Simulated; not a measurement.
MgTe in the zinc blende type, held in plane at the (001) lattices named and relaxed along the normal at PBE; tensile side. Left out are strains over 5 %, unequal in-plane strains and gaps under 0.1 eV.

The numbers are results of PBE (plane waves to 420 eV, PAW), not measurements. Spin–orbit coupling is left out; with elements this heavy it can move edges by tenths of an eV.

| in-plane lattice of | in-plane strain (%) | PBE gap (eV) |
|---|---|---|
| CdTe | 1.660 | 2.21 |
| InSb | 2.020 | withheld |
| HgTe | 2.210 | 2.17 |
| CdTe +1 % | 2.680 | 2.14 |
| MgTe +3 % | 3.000 | 2.12 |
| CdTe +2 % | 3.700 | 2.07 |

**Question.** Fit y = a + b x to the rows shown by least squares, with x the second column and y the third, and predict the withheld row.

**Answer.** The fit gives a = 2.322 and b = -0.0679, with a root-mean-square miss of 0.001 on the rows shown. At x = 2.020 it predicts 2.18; the run gives 2.18, a miss of 0.00.
